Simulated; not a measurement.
Subject: the formation energy of BeS (wurtzite, P6₃mc) from the elements. Reaction: S (Fddd) + Be (hcp) → BeS (wurtzite). Negative: the products are lower in energy. The value is per atom of the solid.

BeS (wurtzite, P6₃mc), 4 atoms in the cell; this is a structure built by hand that this text hasn't matched to a measured one, k-point mesh 12×12×6 on the run's own vectors.
```xyz
4
Lattice="3.3958 0.0000 0.0000 -1.6979 2.9408 0.0000 0.0000 0.0000 5.6017" Properties=species:S:1:pos:R:3 pbc="T T T"
Be     1.6979     0.9803    -0.0030
Be     0.0000     1.9605     2.7978
S      1.6979     0.9803     3.5052
S      0.0000     1.9605     0.7044
```

S (Fddd), 32 atoms in the cell, k-point mesh 4×4×4 on the run's own vectors. Conventional cell: a = 10.321 Å, b = 12.692 Å, c = 24.375 Å, α = 90.00°, β = 90.00°, γ = 90.00°.

Be (hcp, P6₃/mmc), 2 atoms in the cell, k-point mesh 30×30×16 on the run's own vectors. Conventional cell: a = b = 2.2158 Å, c = 3.4965 Å, α = β = 90.00°, γ = 120.00°.

All numbers come from an electronic-structure code, plane waves with PAW, the program's default PAW set, cutoff 500 eV. The structures are at rest with PBE+D3(BJ); other levels are single points on them. Neutral cells; Fermi-Dirac smearing of at most 0.10 eV in the solids, energies taken to zero width. The lattices are those relaxed with PBE+D3(BJ), so at other levels the solids can be strained. Larger cells are relaxed from a start prepared with the learned potential CHGNet, on a coarser mesh till forces fall under 0.03 eV/Å, which some starts already meet. No zero-point or thermal terms. No structure search was made; lower ones may exist.

Problem. Predict the value from r2SCAN+D4.

Solution. -1.25 eV/atom, for S (Fddd) + Be (hcp) → BeS (wurtzite).
